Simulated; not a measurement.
We consider SnSe (Cmcm, No. 63, 4 atoms in the cell; start mp-2168; a measured phase of this formula has another space group), described by r²SCAN (PAW).

Numerical settings: plane-wave cutoff 560 eV, 8×8×8 k mesh, Fermi–Dirac smearing 0.01 eV, scalar-relativistic PAW data made under PBE.

Cell (relaxed at this level):

```cif
data_Se2Sn2
_chemical_formula_sum 'Sn2 Se2'
_space_group_name_H-M_alt 'P 1'
_space_group_IT_number 1
_cell_length_a 6.37963
_cell_length_b 6.37963
_cell_length_c 4.26016
_cell_angle_alpha 90.000
_cell_angle_beta 90.000
_cell_angle_gamma 140.879
loop_
_space_group_symop_operation_xyz
  'x, y, z'
loop_
_atom_site_label
_atom_site_type_symbol
_atom_site_fract_x
_atom_site_fract_y
_atom_site_fract_z
_atom_site_occupancy
Sn1 Sn 0.12847 0.87153 0.25000 1
Sn2 Sn 0.87153 0.12847 0.75000 1
Se1 Se 0.35308 0.64692 0.25000 1
Se2 Se 0.64692 0.35308 0.75000 1
```

Problem. Predict the band gap, smallest direct gap on the k points sampled and direct gap at Γ.

Solution. 
- band gap = 0.45 eV
- smallest direct gap on the k points sampled = 0.75 eV
- direct gap at Γ = 4.48 eV

Note: the cell has widely spaced layers and the level no dispersion term, so their spacing and the moduli can rest on weak binding.

Spin–orbit coupling is not included.

Static lattice: no zero-point or thermal effects.

A start named mp-… is a Materials Project structure, which need not be a measured phase.
